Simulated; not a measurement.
ZnSiP2, response to strain

Consider ZnSiP2 in the chalcopyrite structure (space group I-42d, No. 122).

```
CELL_PARAMETERS angstrom
     -2.67654     2.67654     5.22259
      2.67654    -2.67654     5.22259
      2.67654     2.67654    -5.22259
ATOMIC_POSITIONS crystal
  Zn 0.00000 0.00000 0.00000
  Zn 0.75000 0.25000 0.50000
  Si 0.50000 0.50000 0.00000
  Si 0.25000 0.75000 0.50000
  P  0.87500 0.86045 0.48545
  P  0.13955 0.62500 0.01455
  P  0.37500 0.38955 0.51455
  P  0.61045 0.12500 0.98545
```

Cartesian axes are those of the cell as printed.

Strains are applied to the cell and any free atomic positions relax.

Calculations: unnamed code, PBEsol, PAW, cutoff 420 eV, scalar-relativistic without spin-orbit coupling.

Notes on the quantities. energy relative to the base: free energy F; pressure: mean of the normal stresses, compression positive.

```tsv
case	energy relative to the base	pressure	gap character
base	0 meV/atom	0.00 GPa	direct at Γ
uniaxial strain ε_zz = +0.75 %	+0.5 meV/atom	-0.69 GPa	direct at Γ
uniaxial strain ε_zz = +1.50 %	+1.8 meV/atom	-1.35 GPa	–
uniaxial strain ε_zz = +2.25 %	+4.1 meV/atom	-1.99 GPa	indirect, Γ → M–S (33 % along)
uniaxial strain ε_zz = +3.00 %	+7.3 meV/atom	-2.60 GPa	indirect, Γ → M–S (33 % along)
```

Whether these cells are dynamically stable was not tested.
